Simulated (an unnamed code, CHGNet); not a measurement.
For MoS2 (R3m, No. 160; start mp-1434; the layered 3R polytype, a known phase beside the commoner 2H), the machine-learned potential CHGNet 0.3.0 (trained on PBE and PBE+U data) gives:

lattice parameter a: 3.194 Å
lattice parameter c: 26.367 Å

Question: What does PBE-D4 in the unnamed code (plane waves, PAW) give for the same quantities?

Answer: 
- lattice constant a: 3.157 Å (decreases by 1.2 %)
- lattice parameter c: 18.114 Å (shrinks by 31 %)

Changes are worked out from the printed values.

Unless a cell is named, each level is at its own relaxed cell (CHGNet 0.3.0 25.88, PBE-D4 17.37 Å³/atom).

Caveats: the cell moved over 20 % in volume from its start (CHGNet 0.3.0), as the layers drifted apart to about the edge of the potential's range, so its c is no bound interlayer spacing; the relaxation could not lower the start's symmetry, so the cell can be a saddle point above a distorted one (CHGNet 0.3.0, PBE-D4). The unnamed code's density-functional and Hartree–Fock values are scalar-relativistic unless marked +SOC, with PAW data made under PBE.

A start named mp-… is a Materials Project structure.

The unnamed code is a program for electronic structure.
